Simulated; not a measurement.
# K2PtC2, response to strain

Consider K2PtC2 (space group P-3m1, No. 164; a = 5.210 Å, c = 5.226 Å; a cell from a computed database, its experimental status unchecked). Axes: x lies along a and z along c of the hexagonal cell.

Strains are applied to the cell and any free atomic positions relax; under biaxial strain the out-of-plane vector relaxes too.

The values are results of an electronic-structure code, PBE, PAW, cutoff 420 eV, without spin-orbit coupling, earlier PAW set, not measurements.

```csv
"biaxial strain, plane normal [001], relaxed out of plane (%)",out-of-plane strain (%)
-4.62,0.31
-2.29,?
-1.77,0.11
-1.53,0.09
0,0.00
```

Question: Fit ε⊥ = −νε + γε² (strains in %) to the rows shown and predict the withheld row.

Answer: Least squares on the printed values gives ν = 0.06 (the biaxial Poisson response) and γ = 0.002 (largest residual 0.00 %); this predicts 0.14 %, and the run gives 0.14 %, in agreement.

No phonon test of stability was made.
